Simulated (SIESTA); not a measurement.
Worked example: self-consistent single point of Ca₃BiP (P4mm, 5 atoms in the cell) in SIESTA.

Level of theory: GGA PBEsol, numerical atomic orbitals DZP, PseudoDojo PBEsol standard norm-conserving potentials (rewritten from UPF to PSML) (SIESTA).

```xyz
5
Lattice="5.4012 0.0000 0.0000 0.0000 5.4012 0.0000 0.0000 0.0000 5.4012" Properties=species:S:1:pos:R:3 pbc="T T T"
Ca     0.0500     2.7006     2.7006
Ca     2.7006     0.0000     2.7006
Ca     2.7006     2.7006     0.0000
Bi     0.0000     0.0000     0.0000
P      2.7006     2.7006     2.7006
```

Reference input (self-consistent single point, DFT, GGA PBEsol, numerical atomic orbitals DZP, PseudoDojo PBEsol standard norm-conserving potentials (rewritten from UPF to PSML)): XC.functional = GGA; XC.authors = PBEsol; potentials = PseudoDojo PBEsol standard; PAO.BasisSize = DZP; PAO.EnergyShift = 0.01 Ry; MeshCutoff = 300 Ry; kgrid.MonkhorstPack = 5 5 5; OccupationFunction = FD; ElectronicTemperature = 100 meV; MaxSCFIterations = 150; SCF.Mixer.Method = Broyden; SCF.Mixer.Weight = 0.1. This run's input differs from it in these lines:

```diff
@@ -32,8 +32,8 @@
 %block kgrid.MonkhorstPack
-    5   0   0  0.0
-    0   5   0  0.0
-    0   0   5  0.0
+   12   0   0  0.0
+    0  12   0  0.0
+    0   0  12  0.0
 %endblock kgrid.MonkhorstPack
 OccupationFunction           FD
-ElectronicTemperature        100.0 meV
+ElectronicTemperature        300.0 meV
```

Log, with long lists cut:

```
        iscf     Eharris(eV)        E_KS(eV)     FreeEng(eV)     dDmax    Ef(eV) dHmax(eV)
   scf:    1    -5548.811855    -5561.316800    -5561.458533  1.561514 -3.615768  6.193293
   scf:    2    -5562.818992    -5562.099725    -5562.239305  0.045836 -3.614973  4.609964
   scf:    3    -5563.567036    -5563.171422    -5563.326432  0.109684 -3.537083  1.246273
   scf:    4    -5563.101654    -5563.168058    -5563.333695  0.054781 -3.508165  0.958586
   scf:    5    -5562.827034    -5563.098805    -5563.278255  0.073500 -3.457243  1.668634
   [... 8 lines left out ...]
   scf:   14    -5563.223983    -5563.223983    -5563.399724  0.000042 -3.483831  0.000203
   scf:   15    -5563.223984    -5563.223983    -5563.399724  0.000024 -3.483832  0.000194
   scf:   16    -5563.223984    -5563.223984    -5563.399724  0.000014 -3.483834  0.000173
   scf:   17    -5563.223985    -5563.223985    -5563.399724  0.000009 -3.483836  0.000151
SCF Convergence by DM+H criterion
max |DM_out - DM_in|         :     0.0000088598
max |H_out - H_in|      (eV) :     0.0001509727
SCF cycle converged after 17 iterations

Using DM_out to compute the final energy and forces

siesta: E_KS(eV) =            -5563.2240

siesta: E_KS - E_eggbox =     -5563.2240

siesta: Atomic forces (eV/Ang):
     1   -0.797360    0.000000    0.000000
     2    0.077092    0.000000    0.000000
     3    0.077092   -0.000000   -0.000000
     4    0.025988    0.000000   -0.000000
     5    0.617758   -0.000000    0.000000
   Tot    0.000571    0.000000   -0.000000
   Max    0.797360
   Res    0.262039    sqrt( Sum f_i^2 / 3N )
   Max    0.797360    constrained

Stress tensor Voigt[x,y,z,yz,xz,xy] (kbar):      -51.42      -50.42      -50.42       -0.00        0.00       -0.00
   [... lines left out ...]
siesta: FreeEng =     -5563.399724
   [... lines left out ...]
siesta:    -0.032096   -0.000000   -0.000000
siesta:    -0.000000   -0.031470   -0.000000
siesta:     0.000000   -0.000000   -0.031470

siesta: Cell volume =        157.570575 Ang**3

siesta: Pressure (static):
siesta:                Solid            Molecule  Units
siesta:           0.00034503          0.00029793  Ry/Bohr**3
siesta:           0.03167878          0.02735497  eV/Ang**3
siesta:          50.75499935         43.82748705  kBar
```

The run converged in 17 iterations. Against the reference run the free energy falls by 9.6 meV/atom, the pressure goes from 4.89 to 5.08 GPa and the largest force hardly changes (0.798 to 0.797 eV/Å).

The starting cell comes from a database of computed structures (which also holds hypothetical and non-ambient phases and stackings), without a prior relaxation at this level. Its lattice was rescaled by up to half a per cent. One atom was moved a little off its site on purpose. Values carry the incompleteness of an atom-centred basis. With a pressure of about 5 GPa the cell is away from its equilibrium volume at this level. The run gives no clean gap (levels at the Fermi energy touch, overlap or are partly filled at this smearing), which alone does not show that the compound is a metal.

Cost on one core of a shared machine: roughly 2 min.
